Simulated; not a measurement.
Registries of Zr-slab on MoSe2 (MoSe2 trigonal-prismatic (1H); layers strained to one cell); energies are over the lowest registry tried, which need not be among these:

A. antiparallel, shifted by (1/3,2/3), started at 2.9 Å; facing Zr over the empty hollow (neither Mo nor Se below)
B. parallel, shifted by (1/3,2/3), started at 2.9 Å; facing Zr atop Se
C. parallel, no shift, started at 2.9 Å; facing Zr over Mo, in the hollow between Se
D. antiparallel, shifted by (2/3,1/3), started at 2.9 Å; facing Zr over Mo, in the hollow between Se
E. parallel, shifted by (2/3,1/3), started at 2.9 Å; facing Zr over the empty hollow (neither Mo nor Se below)

Methods: PBE+D3(BJ) (plane waves to 420 eV, PAW); PBE (plane waves to 420 eV, PAW); r2SCAN (plane waves to 500 eV, PAW). Geometries and values that name no level are of the first. Scalar-relativistic, without spin–orbit coupling; the runs are not spin-polarised. A dipole correction is on.

Q: Order them by energy over the lowest registry, lowest first.

A: C (0.0 meV/Å²), D (6.5 meV/Å²), A (47.2 meV/Å²), E (49.1 meV/Å²), B (54.9 meV/Å²)
